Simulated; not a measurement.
## NaOH: pressure series

The parent structure is NaOH (space group P2_1/m, No. 11; a = 3.4046 Å, b = 3.3708 Å, c = 5.6976 Å, α = 90.00°, β = 107.23°, γ = 90.00°; layered, stacked along the Cartesian z axis).

Cell and atoms are relaxed at each pressure. At −1 GPa the crystal relaxes to the higher symmetry Cmcm; all other cases are P2_1/m. Between 1.5 and 5 GPa the cell also changes shape: b grows from 3.34 to 3.41 Å though the volume falls, so the rows on either side don't form one smooth compression curve.

All numbers come from plane-wave PAW DFT at the PBEsol level (unnamed code 420 eV), no spin-orbit coupling.

Notes on the quantities. enthalpy: H = E + PV relative to the base's energy.

```tsv
case	band gap	enthalpy	volume per atom
base	2.99 eV	–	10.41 Å³
pressure −1 GPa	2.82 eV	-0.07 eV/atom	10.95 Å³
pressure 0.3 GPa	3.03 eV	+0.02 eV/atom	10.30 Å³
pressure 0.7 GPa	3.08 eV	+0.04 eV/atom	10.16 Å³
pressure 1.5 GPa	3.16 eV	+0.10 eV/atom	9.92 Å³
pressure 5 GPa	3.81 eV	+0.29 eV/atom	8.90 Å³
pressure 7.5 GPa	4.01 eV	+0.43 eV/atom	8.56 Å³
pressure 10 GPa	…	+0.56 eV/atom	…
```

Question: Some entries are withheld; estimate them.

Answer: 
- pressure 10 GPa, band gap: 4.19 eV
- pressure 10 GPa, volume per atom: 8.28 Å³

Load acts through the strain it causes; cell and atoms are relaxed under it. No phonon test of stability was made. No other phases were tried under pressure. No dispersion term is included in the PBEsol runs.
